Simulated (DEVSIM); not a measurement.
Structure: Au/ZrO2/p-Ge capacitor, at 250 K.

Layer 1 from the left is ZrO2, thickness (nm) 8.90. Layer 2 from the left is Ge, thickness (nm) 7700, Na (cm⁻³) 5.9e15.

Metal gate on the left, work function 5.1 eV. Fixed charge at the semiconductor interface -5.4e10 cm⁻² (in units of +e); interface traps 2.1e10 cm⁻² eV⁻¹, uniform in energy, neutral level at 0.5 of the gap above the valence band.

The device is made up for the run: typed textbook-type constants, with dimensions and the other settings drawn at random. Values at 300 K; Nc and Nv go as T^1.5, mobilities as T to minus their exponent, the gap by Varshni's rule with the affinity fixed.

ZrO2: gap (eV) 5.7, affinity (eV) 2.6, permittivity 25. Ge: gap (eV) 0.664, affinity (eV) 4, permittivity 16, Nc (cm⁻³) 1.04e19, Nv (cm⁻³) 6e18, Varshni α (eV/K) 0.000477, Varshni β (K) 235.

Model (solved in DEVSIM): 1D Poisson equation in equilibrium, Boltzmann statistics, complete ionisation; no quantum confinement or tunnelling. Metal contacts follow the ideal Schottky-Mott rule: no Fermi-level pinning, no interface dipoles.

Q: What does the simulation give for the minimum of the low-frequency capacitance, the flat-band voltage?

A: minimum of the low-frequency capacitance 0.0521 μF/cm²; flat-band voltage 0.56 V.
